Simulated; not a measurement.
Worked example: self-consistent single point of CsI (Pm-3m, 2 atoms in the cell) in the unnamed code

Method: PBE0, PAW files made with PBE (plane waves; the unnamed code).

This input was run:

Unnamed-code input:
```yaml
crystal:
  lattice:
    - [4.774842, 0.000000, 0.000000]
    - [0.000000, 4.774842, 0.000000]
    - [0.000000, 0.000000, 4.774842]
  atoms:
    - { symbol: Cs, position: [0.000000, 0.000000, 0.000000] }
    - { symbol: I, position: [0.500000, 0.500000, 0.500000] }
basis:
  ecutwfc: 420.0
kpoints:
  mp_grid:
    grid: [4, 4, 4]
hamiltonian:
  xc: pbe0
  pseudopotentials:
    paw: { folder: ./paw }
    kind: paw
scf:
  occupations:
    method: fixed
output:
  forces: true
  eigenvalues: true
  stress: true
```

Output, abridged:

```
WARN output.stress: scf.convergence.dr2_threshold = 1e-7 eV (the SCF's general default) is looser than the 2e-10 eV advised for a printed stress (1e-10 eV for …
WARN output.stress: scf.exx.energy_threshold = 1e-6 eV is looser than the 2e-8 eV advised for a stress under a hybrid functional (1e-8 eV for each atom of the …
WARN dft: RAYON_NUM_THREADS=1 ignored (pool sized by the plan → 1); use --threads N
Pseudopotentials: kind: paw
Pseudopotential: Cs, paw, valence charge 9
Pseudopotential: I, paw, valence charge 17
davidson cushion auto → on  (no smearing: the cushion is to keep the highest requested band from converging to the state above it …
Crystal: 2 atoms, lattice volume = 108.862 Å³
Basis set: ecut = 420 eV, 2103 PW (Γ), exchange–correlation on 64×64×64 points (8 copies of the dense FFT grid, shifted against one another)
Bands: 17, of which v1, the nominal top of the filled ones, is band 13 counted from 1 (12 counted from 0)
Symmetry: 48 space group operations
Space group: Pm-3m (ITA 221), of the structure as read, at distance tolerance 4.8e-5 Å
k-points: 10 of 64
PAW frozen core: Cs, regenerated for the run's functional, and the local potential with it
PAW frozen core: I, regenerated for the run's functional, and the local potential with it
Initial density: superposition of atomic densities (chi_scale 0.1, normalization cell, long waves kept (reshape's long-wave potential 0.00 eV rms))
Initial wavefunctions: pseudopotential atomic-orbital guess
Eigensolver: davidson
Functional: x = pbe(κ = 0.804, μ = 0.2195149727645171), c = pbe(β = 0.06672455060314922), warm-up for x = 0.75 pbe(κ = 0.804, μ = 0.2195149727645171) + 0.25 exact, c = pbe(β = 0.06672455060314922)
   [... inner SCF lines left out ...]
SCF 1 stopped early in 4 iterations: F = -13186.985618 eV  dr2 = 1.93e-4
Functional: x = 0.75 pbe(κ = 0.804, μ = 0.2195149727645171) + 0.25 exact, c = pbe(β = 0.06672455060314922)
Exchange kernel: α = 0.2500, full range, Wigner–Seitz truncation, v(0) = 12502.0395 eV·Å³, q-mesh 4×4×4, nearest image of the exchange supercell L = 19.10 Å, …
SCF 2 stopped early in 4 iterations: F = -13194.905090 eV  dr2 = 3.48e-6
hybrid outer 1: dexx = +4.197e-3 eV, tail = 1.30e-5 eV
Exchange kernel: α = 0.2500, full range, Wigner–Seitz truncation, v(0) = 12502.0395 eV·Å³, q-mesh 4×4×4, nearest image of the exchange supercell L = 19.10 Å, …
SCF 3 converged in 4 iterations: F = -13194.905157 eV  dr2 = 1.74e-9
hybrid outer 2: dexx = +1.421e-7 eV, tail = 7.51e-9 eV, Δε = 2.13e-3 eV (about 6.59e-5 eV left of the loop's levels)
hybrid SCF converged: 2 outer / 8 inner (+4 warm-up), last move |dexx| = 1.42e-7 eV, tail = 7.51e-9 eV
Stability not checked (fock_operator)
Free energy (F): -13194.905157 eV
Frozen-core exchange: fock
Harris-Foulkes:  -13194.905157 eV  (|F-HF|=1.32e-9)
Internal energy: -13194.905157 eV  (E = F + TS)
E sigma→0 (E₀):  -13194.905157 eV
Fermi energy:    1.849515 eV
--- Per-component energies (eV) ---
  E_band       = -520.492238
  E_kinetic    = 302.289220
  E_local      = -2766.110827  (includes V_loc(G=0)·N_el)
  E_nonlocal   = 136.902786
  E_hartree    = 1225.608384
  E_xc         = -221.788492
  E_vxc        = -192.398703  (∫ρ·V_xc dr)
  E_exx        = -77.077046  (= α·E_x^exact, valence–valence)
  E_paw        = -9841.240166  (= ΣΔE_a)
  E_vpaw       = -298.237475  (= ΣTr[D̂ρ^β])
  E_aug_tail   = -0.002521  (compensation charges beyond the density's cutoff)
  E_ewald      = -1952.976921
  E_core_change = -0.509572  (= ΣΔE_core)
  E_smearing   = -0.000000  (= −TS)
  E_closure    = -0.000000  (closes the sum)
  Σ components = -13194.905157   (vs F -13194.905157, Δ=0.00e0)
--- Forces (eV/Å), atoms counted from 1 ---
  atom   1  Cs    -0.00000000     0.00000000    -0.00000000
  atom   2  I     -0.00000000    -0.00000000    -0.00000000
  max |Σ_I F_I| component: 2.07e-30 eV/Å
--- Stress (GPa, compression-positive) ---
       -0.771564      -0.000000       0.000000
        0.000000      -0.771564       0.000000
        0.000000       0.000000      -0.771564
  P = ⅓ Tr σ = -0.7716 GPa (-7.716 kbar)
  The stress holds the Pulay correction. Without it, at fixed plane waves, as pw.x and ABINIT print it: P = -0.7798 GPa
--- Band table (eV; the first three rows and the last of 10) ---
  k-point 0: bands = ["-43.2709", "-43.2709", "-43.2709", "-43.2697", "-43.2697", "-20.2032", "-9.5421", "-5.9190", "-5.9190", "-5.9190", "1.7417", "1.7417", "1.7417", "6.9974", "7.8648", "7.8648", "11.2529"]
  k-point 1: bands = ["-43.2709", "-43.2709", "-43.2709", "-43.2697", "-43.2697", "-20.1957", "-9.5367", "-5.9791", "-5.8983", "-5.8983", "1.0352", "1.7030", "1.7030", "8.0509", "8.2124", "8.8814", "11.1122"]
  k-point 2: bands = ["-43.2709", "-43.2709", "-43.2709", "-43.2697", "-43.2697", "-20.1881", "-9.5323", "-6.0317", "-5.8773", "-5.8773", "0.4854", "1.6626", "1.6626", "8.8289", "9.5140", "9.7963", "10.3527"]
  k-point 9: bands = ["-43.2708", "-43.2708", "-43.2708", "-43.2697", "-43.2697", "-20.1610", "-9.3231", "-6.0973", "-6.0973", "-6.0973", "0.7477", "0.7477", "0.7477", "10.3335", "10.3335", "10.3335", "11.0443"]
```

The run converged, with 12 iterations in all over 3 SCF loops.

The starting cell comes from a database of computed structures (which also holds hypothetical and non-ambient phases and stackings), without a prior relaxation at this level. Its lattice was rescaled by a random factor within 2.5 % of one. Spin-orbit coupling is off. The unnamed code's pressure includes its estimate of the finite-basis (Pulay) stress.

Cost on one core of a shared machine: roughly 60 s.
